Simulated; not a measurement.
A structure of SiC-ML on SiC-ML (facing atoms over hollows or bridges; SiC-ML a predicted or substrate-bound sheet, here free) off equilibrium:

```xyz
4
Lattice="3.0912 0.0000 0.0000 -1.5456 2.6771 0.0000 0.0000 0.0000 21.5500" Properties=species:S:1:pos:R:3 pbc="T T T"
Si     0.0000     1.7847     9.0000
C      1.5456     0.8924     9.0000
Si     1.0304     1.7847    12.5500
C     -0.5152     0.8924    12.5500
```

All values below come from PBE+D3(BJ) (plane waves to 420 eV, PAW). Spin–orbit coupling is left out. Its k-point mesh 12×12×1, Fermi–Dirac width 0.01 eV. A dipole correction is on.

**Question.** What forces act on the atoms (eV/Å, in the order given)?

**Answer.** 
| atom | Fx | Fy | Fz |
|---|---|---|---|
| Si1 | 0.026 | -0.035 | 0.083 |
| C2 | -0.130 | 0.035 | -0.075 |
| Si3 | -0.026 | -0.035 | -0.082 |
| C4 | 0.131 | 0.035 | 0.073 |
